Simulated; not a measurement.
An input (PBEsol (PAW, no spin-orbit coupling), earlier PAW set):

Input:
```yaml
crystal:
  lattice:
    - [0, 1.8025576884, 1.7037775271]
    - [1.8025576884, 0, 1.7037775271]
    - [1.8025576884, 1.8025576884, 0]
  atoms:
    - { symbol: N, position: [0.75, 0.75, 0.75] }
    - { symbol: B, position: [0, 0, 0] }
basis: { ecutwfc: 420, ecutrho_ratio: 4, xc_grid: 2, fft_grid_basis: typed }
kpoints: { mp_grid: { grid: [16, 16, 16] } }
hamiltonian:
  xc: pbesol
  dispersion: none
  pseudopotentials: { paw: { folder: ./paw }, kind: paw }
scf: { occupations: { method: fermi_dirac, width: 0.05 }, convergence: { dr2_threshold: 0.0000000002 } }
relax: { f_tol: 0.005, max_steps: 50 }
output: { forces: true, stress: true }
checkpoint: { write: state.ck, write_every: 1000 }
```

Q: Which symmetry and how many k-points will the program report, and about how many plane waves at Γ?

A: Space group I-4m2 (ITA 119) with 8 operations, k-points 349 of 4096, and 217 plane waves at Γ.

Q: And the final pressure?

A: 23.93 GPa (compression positive).

The cells carry an imposed strain or load. No phonon test of stability was made. The cell was made from BN in the zinc blende structure (space group F-43m, No. 216) by this change: uniaxial strain ε_zz = −5.48 %.
